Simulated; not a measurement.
Fe (bcc (W type), Im-3m), quasi-harmonic approximation with PBEsol density-functional theory (plane waves, PAW). Ferromagnetic order is imposed and kept at all temperatures. Another polymorph of this substance is known too; which is more stable was not tested here. In none of the run's ten cells was the electronic state tested for a lower one.

| T (K) | α_L (10⁻⁶/K) | C_P (J/mol/K) | bulk modulus B_T (GPa) | γ |
|---|---|---|---|---|
| 100 | 4.2 | 10.8 | 221 | 1.68 |
| 200 | 8.1 | 20.1 | 217 | 1.72 |
| 250 | 8.9 | 22.1 | 215 | 1.73 |
| 300 | ? | 23.3 | 213 | 1.73 |
| 350 | 9.8 | 24.2 | 212 | 1.73 |
| 400 | 10.1 | 24.8 | 211 | 1.73 |
| 450 | 10.3 | 25.3 | 209 | 1.72 |
| 500 | 10.4 | 25.8 | ? | 1.72 |

Problem. Some entries are withheld; supply them.

Solution. 
- 300, α_L (10⁻⁶/K): 9.4
- 500, bulk modulus B_T (GPa): 208

The crystal is held in this phase throughout; melting and phase transitions are not modelled.

The program is a code for electronic structure.
